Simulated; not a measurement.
Run on LaMg (Pmma, 4 atoms in the cell): zone-centre phonon calculation.

Method of the run: LDA (PW92), default PAW files made with PBE (plane waves).

```yaml
crystal:
  lattice:
    - [5.63232, 0.00000, 0.00000]
    - [0.00000, 3.81286, 0.00000]
    - [0.00000, 0.00000, 5.80638]
  atoms:
    - { symbol: La, position: [0.75000, 0.00000, 0.79310] }
    - { symbol: La, position: [0.25000, 0.00000, 0.20690] }
    - { symbol: Mg, position: [0.25000, 0.50000, 0.69324] }
    - { symbol: Mg, position: [0.75000, 0.50000, 0.30676] }
```

Reference input (self-consistent single point, DFT, LDA (PW92), plane waves, default PAW files made with PBE): basis.ecutwfc = 420 eV; kpoints.mp_grid.grid = 6 9 6; hamiltonian.xc = lda; hamiltonian.pseudopotentials = {kind: paw} (the program's default PAW files); scf.occupations.method = fermi_dirac; scf.occupations.width = 0.1 eV. This run's input differs from it in these lines:

Input:
```diff
@@ -12,3 +12,3 @@
 basis:
-  ecutwfc: 420.0
+  ecutwfc: 250.0
 kpoints:
@@ -20,6 +20,4 @@
   occupations: { method: fermi_dirac, width: 0.1 }
-output:
-  forces: true
-  eigenvalues: true
-  stress: true
+phonons:
+  method: dfpt
```

Output (repeated stretches shortened):

```
SCF iter   1: F=—  HF=-15954.862891 eV  |F-HF|=—  |Δ(HF+E_count)|=         —  Δρ=8.73e-3  dr2=2.85e-2  ethr=1.77e-3  ⟨swp⟩=8.3  Hψ=10289  notcnv=0
all-band conjugate gradients solve this SCF's bands
preconditioner: auto → Kerker (q_TF=auto, 2.276 Å⁻¹)
SCF iter   2: F=—  HF=-15954.840758 eV  |F-HF|=—  |Δ(HF+E_count)|=   2.21e-2  Δρ=3.72e-3  dr2=5.83e-3  ethr=6.79e-5  ⟨swp⟩=2.3  Hψ=4421  notcnv=0
   [... lines left out ...]
SCF iter   7: F=—  HF=-15954.838783 eV  |F-HF|=—  |Δ(HF+E_count)|=   2.01e-8  Δρ=1.46e-6  dr2=3.07e-9  ethr=2.17e-10  ⟨swp⟩=2.5  Hψ=3077  notcnv=0
SCF iter   8: F=—  HF=-15954.838783 eV  |F-HF|=—  |Δ(HF+E_count)|=  3.75e-10  Δρ=2.59e-7  dr2=1.91e-10  ethr=7.31e-12  ⟨swp⟩=2.6  Hψ=3251  notcnv=0
SCF iter   9: F=—  HF=-15954.838783 eV  |F-HF|=—  |Δ(HF+E_count)|=  6.18e-11  Δρ=5.97e-8  dr2=1.21e-11  ethr=1.00e-12  ⟨swp⟩=2.2  Hψ=2656  notcnv=0
SCF iter  10: F=-15954.838783 eV  HF=-15954.838783 eV  |F-HF|=1.82e-12  |Δ(HF+E_count)|=  1.78e-10  Δρ=8.03e-9  dr2=1.35e-13  ethr=1.00e-12  ⟨swp⟩=8.9  Hψ=11173  notcnv=0
SCF 1 converged in 10 iterations: F = -15954.838783 eV  dr2 = 1.35e-13
DFPT response loops at Γ: preconditioner auto → Kerker (q_TF=auto, 2.276 Å⁻¹) (partly filled bands, converged f_vac=0.000) …
Free energy (F): -15954.838783 eV
Internal energy: -15954.702970 eV  (E = F + TS)
E sigma→0 (E₀):  -15954.770876 eV
Entropy (-TS):   -0.135813 eV (-33.953 meV/atom)
Fermi energy:    8.241685 eV
--- Phonons (Γ-DFPT): 6 representative perturbations + reference, on 80 of 324 k-points (Σ response iterations 21) ---
  k mesh reduced under 4 symmetry operations, with k and −k counted as one. Each operation leaves every solved displacement unchanged or reverses it
  ASR residual: 2.166e-4 → 0.000e0 eV/Å²; symmetrization residual: 5.520e-6 eV/Å²
  ASR residual per site (eV/Å²): 2.17e-4 2.17e-4 1.26e-5 1.26e-5
  Γ frequencies (cm⁻¹): 0.00 0.00 0.00 43.20 46.43 64.16 172.33 174.06 174.43 174.46 176.13 177.02
  non-analytic LO–TO correction: not included (Born effective charges unavailable; polar crystals: no LO–TO splitting at Γ)
```

The run converged in 10 iterations. 

Summary of the result:
Free energy E − TS (on the zero of these files): -15954.8388 eV
Fermi level (on the code's own zero): 8.24 eV
Zone-centre frequencies (cm⁻¹; negative means imaginary): 0, 0, 0, 43, 46, 64, 172, 174, 174, 174, 176, 177

The starting cell comes from a database of computed structures (which also holds hypothetical and non-ambient phases and stackings), without a prior relaxation at this level. Its lattice was rescaled by up to half a per cent. The cutoff lies below the one recommended for these files.

Cost on one core of a shared machine: roughly 60 s.
